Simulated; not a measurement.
zinc blende BeTe, (001) cell, strained to ZnSe +2.0% (held in plane at the lattice of ZnSe strained by +2 %): strain +3.25 and +3.25 % in plane, -2.50 % along the normal after relaxing.

```xyz
4
Lattice="4.1350 0.0000 0.0000 0.0000 4.1350 0.0000 0.0000 0.0000 5.5224" Properties=species:S:1:pos:R:3 pbc="T T T"
Be     0.0000     0.0000     0.0000
Te     2.0675     0.0000     1.3806
Be     2.0675     2.0675     2.7612
Te     0.0000     2.0675     4.1418
```

Values marked by level come from PBE (plane waves to 420 eV, PAW); r2SCAN (plane waves to 500 eV, PAW); PBE with spin-orbit coupling (plane waves to 420 eV, PAW); HSE06 (plane waves to 420 eV, PAW); HSE06 with spin-orbit coupling (plane waves to 420 eV, PAW). Geometries and values that name no level are of the first. Values not marked SOC have no spin–orbit coupling. Its k-point mesh 8×8×6, Fermi–Dirac width 0.01 eV. HSE06 ran on meshes of its own (5×5×4, 4×4×3); its edges and gaps are taken over the mesh and over extra points off it, mostly where PBE has its edges.

All levels ran on one geometry.

```
level       mesh  gap (eV)  valence edge over the mean potential (eV)  conduction edge (eV)
---------  -----  --------  -----------------------------------------  --------------------
PBE        8×8×6      1.72                                       0.84                  2.56
r2SCAN     8×8×6      2.06                                       0.68                  2.74
HSE06      5×5×4       [?]                                        [?]                   [?]
PBE+SOC    8×8×6      1.50                                       1.07                  2.56
HSE06+SOC  4×4×3       [?]                                        [?]                   [?]
```

Question: Fill in the missing entries.

Answer: 
- HSE06, gap (eV): 2.38
- HSE06, valence edge over the mean potential (eV): 0.40
- HSE06, conduction edge (eV): 2.78
- HSE06+SOC, gap (eV): 2.14
- HSE06+SOC, valence edge over the mean potential (eV): 0.64
- HSE06+SOC, conduction edge (eV): 2.79
